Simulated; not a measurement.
Consider a 16-atom cell of (Cu,Ag)I started in the zinc blende structure, site fractions Cu 0.500, Ag 0.500, short-range order -0.33 among the nearest mixed sites of the first mixed sublattice (0 is random, a negative value favours unlike neighbours), space group P-4m2 at the end, an ordered arrangement that its symmetry holds. Its start:

```yaml
crystal:
  lattice:
    - [0.00000, 6.35846, 6.34048]
    - [6.34048, 0.00000, 6.34048]
    - [6.34048, 6.35846, 0.00000]
  atoms:
    - { symbol: Cu, position: [0.00000, 0.00000, 0.00000] }
    - { symbol: Ag, position: [0.00000, 0.00000, 0.50000] }
    - { symbol: Cu, position: [0.00000, 0.50000, 0.00000] }
    - { symbol: Ag, position: [0.00000, 0.50000, 0.50000] }
    - { symbol: Ag, position: [0.50000, 0.00000, 0.00000] }
    - { symbol: Cu, position: [0.50000, 0.00000, 0.50000] }
    - { symbol: Ag, position: [0.50000, 0.50000, 0.00000] }
    - { symbol: Cu, position: [0.50000, 0.50000, 0.50000] }
    - { symbol: I, position: [0.11065, 0.13935, 0.11065] }
    - { symbol: I, position: [0.13935, 0.11065, 0.63935] }
    - { symbol: I, position: [0.11065, 0.63935, 0.11065] }
    - { symbol: I, position: [0.13935, 0.61065, 0.63935] }
    - { symbol: I, position: [0.63935, 0.11065, 0.13935] }
    - { symbol: I, position: [0.61065, 0.13935, 0.61065] }
    - { symbol: I, position: [0.63935, 0.61065, 0.13935] }
    - { symbol: I, position: [0.61065, 0.63935, 0.61065] }
```

The mixing enthalpy is taken against the end members in the zinc blende type (which need not be the stable form of AgI), relaxed in the same cell and mesh.

These are PBE (plane waves to 420 eV, PAW) values and carry that method's errors. No spin–orbit coupling; PBE gaps are too small against experiment; with elements this heavy it can move edges by tenths of an eV. Its k-point mesh 4×4×4, Fermi–Dirac width 0.01 eV.

```json
[
 {"end member": "CuI", "weight": "0.500", "volume per atom (Å³)": "28.09", "PBE gap (eV)": "1.10"},
 {"end member": "AgI", "weight": "0.500", "volume per atom (Å³)": "36.59", "PBE gap (eV)": "1.34"}
]
```

Task: Predict the alloy's volume, bond lengths, mixing enthalpy and gap.

Result: 
| Quantity | Value |
|---|---|
| volume per atom | 32.02 Å³ |
| Cu–I bonds (within 1.22 times the sum of covalent radii) | 2.654 Å on average, from 2.654 to 2.654 (16) |
| Ag–I bonds (within 1.22 times the sum of covalent radii) | 2.854 Å on average, from 2.854 to 2.854 (16) |
| mixing enthalpy per site of the mixed sublattice | 19 meV |
| departure of the mean lattice parameter from Vegard's line | under 0.15 %, inside the noise of the relaxations |
| PBE gap over the mesh and listed points off it | 1.02 eV |
| gap bowing from this cell (PBE) | 0.8 eV |
